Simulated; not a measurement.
```
ZrS2
1.0
    3.59848     0.00000     0.00000
   -1.79924     3.14785     0.00000
    0.00000     0.00000     5.71960
Zr S
1 2
Direct
  0.00000   0.00000   0.00000
  0.33259   0.66518   0.25677
  0.66741   0.33482   0.74323
```

No spin polarisation.

Method: PBE-D3(BJ)/PAW, no spin-orbit coupling. k-mesh 10×10×6 (Γ-centred); smearing 0.05 eV (Fermi–Dirac).

Question: Estimate the band gap.

Answer: 0.59 eV.

Question: What space group does the calculation give?

Answer: C2/m (No. 12).

The cells carry an imposed strain or load. Stability against distortions was not tested. The cell was made from ZrS₂ in the CdI2 type structure (space group P-3m1, No. 164; layered, stacked along the Cartesian z axis) by this change: uniaxial strain ε_xx = −1.00 %.
